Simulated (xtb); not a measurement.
xtb 6.7.1, GFN1-xTB: Sn(NEt2)2(NMe2)2 (CC[N](CC)[Sn]([N](C)C)([N](C)C)[N](CC)CC), 49 atoms. The geometry is a generated start, not checked to be a minimum at this level.

| Item | Value |
|---|---|
| method | GFN1-xTB |
| --acc | 1 (default) |
| --etemp (K) | 300 (default) |
| detailed input (--input) | none: ANC optimiser, Lindh (1995) Hessian, microcycle=20, maxdispl=1.0, hlow=0.01 (default) |
| basis functions | 138 |
| valence electrons | 104 |

The structure is relaxed from this start with --opt LEVEL for the levels crude, sloppy, loose, lax, normal, tight, vtight, extreme, once each. Up to the end of the extreme run atoms move by at most 2.1 Å along an axis.

### Question
What is the loosest level that ends within 1 meV of the extreme run, and how many cycles does it take?

### Answer
vtight: 199 cycles against 212, ending 0.039 meV above.

| level | cycles | energy above the extreme run (meV) | gradient norm (eV/Å) |
|---|---|---|---|
| crude | 4 | 89 | 0.24 |
| sloppy | 6 | 83 | 0.15 |
| loose | 9 | 78 | 0.14 |
| lax | 18 | 70 | 0.045 |
| normal | 23 | 69 | 0.038 |
| tight | 147 | 2.4 | 0.0076 |
| vtight | 199 | 0.039 | 0.0081 |
| extreme | 212 | — | 0.0014 |
